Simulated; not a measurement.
Worked example: self-consistent single point of a sheet of CdI2 (3 atoms in the cell) in the unnamed code

Computed with PBE (plane waves, PAW; the unnamed code).

The input file:

Unnamed-code input:
```yaml
crystal:
  lattice:
    - [4.24000000, 0.00000000, 0.00000000]
    - [-2.12000000, 3.67194800, 0.00000000]
    - [0.00000000, 0.00000000, 17.44735600]
  atoms:
    - { symbol: Cd, position: [0.00021000, -0.01928800, 0.49743100] }
    - { symbol: I, position: [0.29658300, 0.64409300, 0.60294500] }
    - { symbol: I, position: [0.70320700, 0.37519500, 0.39962400] }
basis:
  ecutwfc: 420.0
kpoints:
  mp_grid: { grid: [9, 9, 1] }
hamiltonian:
  xc: pbe
  pseudopotentials: { kind: paw }
scf:
  occupations: { method: gaussian, width: 0.136 }
output:
  forces: true
  eigenvalues: true
  stress: true
```

Log, with long lists cut:

```
WARN dft: RAYON_NUM_THREADS=1 ignored (pool sized by the plan → 1); use --threads N
Pseudopotentials: kind: paw
Pseudopotential: Cd, paw, valence charge 20
Pseudopotential: I, paw, valence charge 17
Crystal: 3 atoms, lattice volume = 271.639 Å³
Basis set: ecut = 420 eV, 5285 PW (Γ), exchange–correlation on 60×60×240 points (8 copies of the dense FFT grid, shifted against one another)
Bands: 33, of which v1, the nominal top of the filled ones, is band 27 counted from 1 (26 counted from 0)
Symmetry: 1 space group operations
Space group: P1 (ITA 1), of the structure as read, at distance tolerance 6.5e-5 Å
k-points: 41 of 81 (time reversal used)
Initial density: superposition of atomic densities (neutral atoms: chi_scale 0, normalization atom), corrected by the library's trained network
Initial wavefunctions: pseudopotential atomic-orbital guess
Eigensolver: davidson
Functional: x = pbe(κ = 0.804, μ = 0.2195149727645171), c = pbe(β = 0.06672455060314922)
SCF iter   1: F=—  HF=-23281.963841 eV  |F-HF|=—  |Δ(HF+E_count)|=         —  Δρ=5.85e-4  dr2=1.99e-3  ethr=1.77e-3  ⟨swp⟩=11.5  Hψ=7465  notcnv=0
all-band conjugate gradients solve this SCF's bands
preconditioner: auto → Resta (q_TF=auto, 2.084 Å⁻¹)
SCF iter   2: F=—  HF=-23281.964930 eV  |F-HF|=—  |Δ(HF+E_count)|=   1.09e-3  Δρ=3.89e-4  dr2=7.98e-4  ethr=3.68e-6  ⟨swp⟩=3.1  Hψ=2812  notcnv=0  defer=3
SCF iter   3: F=—  HF=-23281.965094 eV  |F-HF|=—  |Δ(HF+E_count)|=   1.64e-4  Δρ=1.80e-4  dr2=1.04e-4  ethr=1.48e-6  ⟨swp⟩=2.0  Hψ=1515  notcnv=0  defer=3
SCF iter   4: F=—  HF=-23281.965197 eV  |F-HF|=—  |Δ(HF+E_count)|=   1.03e-4  Δρ=6.54e-5  dr2=9.31e-6  ethr=1.92e-7  ⟨swp⟩=3.0  Hψ=2373  notcnv=0  defer=3
SCF iter   5: F=—  HF=-23281.965088 eV  |F-HF|=—  |Δ(HF+E_count)|=   1.08e-4  Δρ=2.01e-5  dr2=2.01e-6  ethr=1.72e-8  ⟨swp⟩=2.0  Hψ=1841  notcnv=0  defer=26
SCF iter   6: F=—  HF=-23281.965090 eV  |F-HF|=—  |Δ(HF+E_count)|=   1.39e-6  Δρ=6.72e-6  dr2=1.16e-7  ethr=3.73e-9  ⟨swp⟩=2.0  Hψ=1768  notcnv=0  defer=32
SCF iter   7: F=-23281.965090 eV  HF=-23281.965090 eV  |F-HF|=3.18e-8  |Δ(HF+E_count)|=   8.55e-8  Δρ=1.75e-6  dr2=8.72e-9  ethr=1.85e-10  ⟨swp⟩=13.7  Hψ=6616  notcnv=0
SCF 1 converged in 7 iterations: F = -23281.965090 eV  dr2 = 8.72e-9
SCF converged after 7 iterations
Free energy (F): -23281.965090 eV
Harris-Foulkes:  -23281.965090 eV  (|F-HF|=3.18e-8)
Internal energy: -23281.965090 eV  (E = F + TS)
E sigma→0 (E₀):  -23281.965090 eV
Fermi energy:    -0.062884 eV
--- Per-component energies (eV) ---
  E_band       = -1664.351085
  E_kinetic    = 881.449183
  E_local      = -31784.533323  (includes V_loc(G=0)·N_el)
  E_nonlocal   = -147.330441
  E_hartree    = 15618.871655
  E_xc         = -431.701112
  E_vxc        = -477.206025  (∫ρ·V_xc dr)
  E_paw        = -13716.553012  (= ΣΔE_a)
  E_vpaw       = -1374.476813  (= ΣTr[D̂ρ^β])
  E_aug_tail   = 0.000009  (compensation charges beyond the density's cutoff)
  E_ewald      = 6297.831950
  E_smearing   = -0.000000  (= −TS)
  E_closure    = 0.000000  (closes the sum)
  Σ components = -23281.965090   (vs F -23281.965090, Δ=0.00e0)
--- Forces (eV/Å), atoms counted from 1 ---
  atom   1  Cd    -0.07685717     0.39046112     0.49989520
  atom   2  I      0.12623822    -0.02350031    -0.21336675
  atom   3  I     -0.04938114    -0.36696249    -0.28652478
  max |Σ_I F_I| component: 3.67e-6 eV/Å
--- Stress (GPa, compression-positive) ---
        0.397421       0.012470       0.186778
        0.012470       0.558909       0.343834
        0.186778       0.343834       0.056360
  P = ⅓ Tr σ = 0.3376 GPa (3.376 kbar)
  The stress holds the Pulay correction. Without it, at fixed plane waves, as pw.x and ABINIT print it: P = 0.3267 GPa
--- Band table (eV; the first three rows and the last of 41) ---
  k-point 0: bands = ["-102.8302", "-63.9139", "-63.8994", "-63.8928", "-45.2784", "-45.2643", "-45.2607", "-45.2224", "-45.2217", "-44.9427", "-44.9416", "-44.9236", "-44.9116", "-44.9090", "-13.3423", "-12.7462", "-8.9563", "-8.8812", "-8.8148", [...]
  k-point 1: bands = ["-102.8302", "-63.9139", "-63.8994", "-63.8928", "-45.2784", "-45.2642", "-45.2607", "-45.2224", "-45.2217", "-44.9427", "-44.9416", "-44.9236", "-44.9116", "-44.9090", "-13.2906", "-12.7240", "-8.9298", "-8.8688", "-8.8026", [...]
  k-point 2: bands = ["-102.8302", "-63.9139", "-63.8995", "-63.8928", "-45.2783", "-45.2641", "-45.2605", "-45.2224", "-45.2217", "-44.9426", "-44.9415", "-44.9236", "-44.9116", "-44.9090", "-13.1570", "-12.6628", "-8.8629", "-8.8424", "-8.7711", [...]
  k-point 40: bands = ["-102.8302", "-63.9141", "-63.8995", "-63.8928", "-45.2782", "-45.2643", "-45.2605", "-45.2225", "-45.2213", "-44.9427", "-44.9416", "-44.9232", "-44.9116", "-44.9088", "-12.9449", "-12.5156", "-8.9038", "-8.8280", "-8.7406", [...]
```

The run converged in 7 iterations.

The starting cell was generated: these elements placed on a structure prototype, without a prior relaxation; it need not be a known phase or ordering of this composition. Its atoms were displaced at random. Spin-orbit coupling is off.
